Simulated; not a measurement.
Cost and result by functional for the adsorption energy of SiH3 on the 1x1 (100) surface of rock-salt MgO (cut with top plane Mg + O), one in a 2x2 cell, started at the site 'bridge Mg-O (span 2.1 Å)', in the program (plane waves, PAW). Single points on the PBE structure, on one kind of machine; costs are rough ratios of the slab run's core time (references not counted) to the cheapest single point. r2SCAN's cost holds its higher cutoff (500 against 420 eV). Differences are taken against r2SCAN for comparison alone: no measured value is at hand, so the table doesn't rank accuracy. The points keep PBE's geometry, so the relaxation of a polaron and the settling of charge on one site are left out.

Host crystal: rock-salt MgO, with a band gap (PBE, scalar-relativistic without spin-orbit coupling).

Model: 36-atom slab, 6.4 Å thick at the start under the adsorbate (thin: gaps and levels are the slab's own), 3x3x1 mesh, Fermi-Dirac 0.01 eV, dipole correction, 16 atoms held, the rest relaxed; no symmetry held; spin-polarised, ending with about 1.0 μB a cell; orders that need a larger cell were not tried, no spin-orbit, no U, no dispersion correction. At the end it is bonded to Mg. In PBE it is, or lies within 0.03 eV of, the lowest of the starts that converged. These notes are the PBE run's. r2SCAN: The program's check for a lower electronic state was not made. Adsorption energies are against SiH4(g) − ½ H2(g). A negative adsorption energy means that the adsorbate is more stable on the surface than in its reference.

```tsv
functional	relative cost	adsorption energy (eV)	less r2SCAN (eV)
RPBE	1	1.54	0.34
r2SCAN	1	1.20	0.00
PBE (the relaxed run's value)	–	1.35	0.15
```

The values span 0.34 eV, while the single points' costs differ by a factor of roughly 1. Differences are of unrounded values.

The program is a quantum-chemistry and plane-wave code.
